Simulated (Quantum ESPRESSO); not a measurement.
## Convergence series on Ga4B2O9 (C2/m, 30 atoms in the cell)

```
Ga4B2O9
1.0
    8.06201    -2.87183     0.00000
    8.06201     2.87183     0.00000
   -8.04143     0.00000     8.25424
Ga B O
8 4 18
Cartesian
  9.11007   0.00000   7.11268
 -1.02748   0.00000   1.14156
  4.03101   1.43592   0.00000
  4.03101  -1.43592   0.00000
  0.01029   1.43592   4.12712
  0.01029  -1.43592   4.12712
  2.02812   0.00000   2.15007
  6.05447   0.00000   6.10418
 10.46969   0.00000   2.40991
 -2.38710   0.00000   5.84433
  1.71574   0.00000   6.46027
  6.36685   0.00000   1.79398
  2.12324  -1.23345   7.02659
  5.95936   1.23345   1.22765
  5.95936  -1.23345   1.22765
  2.12324   1.23345   7.02659
  1.94425   1.67933   3.01189
  6.13835  -1.67933   5.24235
  6.13835   1.67933   5.24235
  1.94425  -1.67933   3.01189
  3.54428   0.00000   1.05935
  4.53831   0.00000   7.19489
  8.46598   0.00000   5.23129
 -0.38339   0.00000   3.02295
  0.87212   0.00000   5.32374
  7.21047   0.00000   2.93050
 11.32472   0.00000   1.29839
 -3.24213   0.00000   6.95585
  0.85789   0.00000   0.78126
  7.22470   0.00000   7.47298
```

Method of the run: PBEsol, GBRV 1.5 ultrasoft (PBESOL) pseudopotentials (plane waves; Quantum ESPRESSO 7.5).

The starting cell comes from a database of computed structures (which also holds hypothetical and non-ambient phases and stackings), without a prior relaxation at this level. Its lattice was rescaled by a random factor within 2.5 % of one. In the base run, with a pressure of about -8 GPa the cell is away from its equilibrium volume at this level. The shifted mesh does not hold Γ, so a gap read on it misses any band edge there.

Held fixed: occupations = smearing; smearing = fermi-dirac; degauss = 0.00147 Ry; potentials = {Ga: ga_pbesol_v1.4.uspp.F.UPF, B: b_pbesol_v1.4.uspp.F.UPF, O: o_pbesol_v1.2.uspp.F.UPF}; K_POINTS = automatic 3 3 2 1 1 1; conv_thr = 1e-10 Ry; mixing_beta = 0.7. Moved along with it: ecutrho.

ΔF is the free energy per atom less that of the last row (50 Ry).

```csv
ecutwfc,ΔF (meV/atom),pressure (GPa),largest force (eV/Å),gap on the mesh (eV),plane waves
20 Ry,4227.0,-248.93,1.231,2.851,3908
25 Ry,716.9,-63.27,0.432,3.076,5448
30 Ry,105.9,-17.60,0.349,3.134,7183
35 Ry,23.5,-8.64,0.368,3.142,9034
40 Ry,13.0,-7.88,0.365,3.144,11035
45 Ry,5.7,-7.94,0.366,3.145,13169
50 Ry,0.00,-7.79,0.368,3.145,15416
```

Pressure within 0.5 GPa of the last row: from ecutwfc = 40 Ry on; the one before it is off by 0.85 GPa. The value it settles on is -7.8 GPa at this level of theory and with the other settings as held.

Gaps are taken between levels on the mesh.
